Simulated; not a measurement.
Take SrHfO₃ in the cubic perovskite structure (space group Pm-3m, No. 221) as the base.

```xyz
5
Lattice="4.1058 0.0000 0.0000 0.0000 4.1058 0.0000 0.0000 0.0000 4.1058" Properties=species:S:1:pos:R:3 pbc="T T T"
Sr     2.0529     2.0529     2.0529
Hf     0.0000     0.0000     0.0000
O      0.0000     2.0529     0.0000
O      2.0529     0.0000     0.0000
O      0.0000     0.0000     2.0529
```

Cartesian axes are those of the cell as printed.

Calculations: PBEsol, spin-orbit coupling left out.

Base values:

- Band gap: 3.72 eV

Modification: biaxial strain −4.77 %, plane normal [111], relaxed out of plane (Cartesian); in-plane vectors clamped, the third vector and the atoms free.

**Question.** Estimate the effect on the out-of-plane strain, energy relative to the base and band gap.

**Answer.** The out-of-plane strain amounts to +4.54 %; the energy increases by 61 meV/atom; the band gap falls by 0.44 eV (3.72 eV → 3.28 eV).

Spin-orbit coupling, missing from the scalar runs, can matter with Hf. No phonon test of stability was made. Many cubic perovskites are stable only at high temperature; tilts and polar distortions were not tested.
